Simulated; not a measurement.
**The (115) surface of silicon, 2 pairs of surface atoms bonded, B on one of 6 atoms under the surface, Cl on every dangling bond (bottom of the slab: built like the top, H on every dangling bond, free)**

All values below come from PBE (plane waves to 420 eV, PAW).

Model: 60-atom slab, 15.8 Å thick at the start with caps and adatoms, 4x3x1 mesh, Fermi-Dirac 0.025 eV, dipole correction, 8 atoms held, the rest relaxed; no symmetry held; spin-polarised, no spin-orbit, no U. The slab shows no gap on its mesh. The starting moment vanished. It is one candidate, not shown to be the stable structure of the face.

```json
{
  "work_function_of_the_top_face": "6.22 eV",
  "energy_released_by_relaxation": "3.59 eV",
  "cost": "around 80 core-minutes (rough)"
}
```
